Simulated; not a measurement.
Base system: SnO in the litharge type structure (space group P4/nmm, No. 129; a = 3.7701 Å, c = 4.5599 Å; layered, stacked along the Cartesian z axis).

Structures relaxed with Kohn–Sham DFT with the PBEsol-D3(BJ) functional, run with PAW and 420 eV plane waves, spin-orbit coupling left out.

Base:

Simulated powder pattern, Mo Kα, λ = 0.71073 Å (kinematic, ideal powder, no thermal factors, no anomalous dispersion; the 14 strongest lines at most, above 2 %, up to 2θ = 40°):

```csv
2θ (°),I/Imax (%),hkl
14.05,100,(101)
15.32,30,(110)
17.93,9.9,(002)
21.73,20,(200)
23.67,30,(112)
25.97,37,(211)
28.32,11,(202)
29.20,13,(103)
30.92,6.5,(220)
34.11,7.7,(301)
34.68,6.0,(310)
35.98,5.3,(222)
36.70,12,(213)
39.31,11,(312)
```

One thing is altered: an isotropic linear strain of +4.54 %; the atoms relax in the strained cell.

Task: Predict the new powder pattern.

Result: 
Simulated powder pattern, Mo Kα, λ = 0.71073 Å (kinematic, ideal powder, no thermal factors, no anomalous dispersion; the 14 strongest lines at most, above 2 %, up to 2θ = 40°):

```json
[
 {"2θ (°)": "13.44", "d (Å)": "3.037", "I/Imax (%)": "100", "hkl": "(101)"},
 {"2θ (°)": "14.65", "d (Å)": "2.787", "I/Imax (%)": "30", "hkl": "(110)"},
 {"2θ (°)": "17.15", "d (Å)": "2.383", "I/Imax (%)": "9.5", "hkl": "(002)"},
 {"2θ (°)": "20.78", "d (Å)": "1.971", "I/Imax (%)": "20", "hkl": "(200)"},
 {"2θ (°)": "22.63", "d (Å)": "1.811", "I/Imax (%)": "30", "hkl": "(112)"},
 {"2θ (°)": "24.83", "d (Å)": "1.653", "I/Imax (%)": "38", "hkl": "(211)"},
 {"2θ (°)": "27.06", "d (Å)": "1.519", "I/Imax (%)": "11", "hkl": "(202)"},
 {"2θ (°)": "27.91", "d (Å)": "1.474", "I/Imax (%)": "12", "hkl": "(103)"},
 {"2θ (°)": "29.55", "d (Å)": "1.393", "I/Imax (%)": "6.8", "hkl": "(220)"},
 {"2θ (°)": "32.59", "d (Å)": "1.267", "I/Imax (%)": "8.0", "hkl": "(301)"},
 {"2θ (°)": "33.13", "d (Å)": "1.246", "I/Imax (%)": "6.2", "hkl": "(310)"},
 {"2θ (°)": "35.05", "d (Å)": "1.180", "I/Imax (%)": "11", "hkl": "(213)"},
 {"2θ (°)": "37.54", "d (Å)": "1.104", "I/Imax (%)": "12", "hkl": "(312)"},
 {"2θ (°)": "38.97", "d (Å)": "1.065", "I/Imax (%)": "8.8", "hkl": "(321)"}
]
```

The indices refer to the base's conventional cell; one index is shown for lines that coincide.

No phonon test of stability was made. The final runs are not spin-polarised.
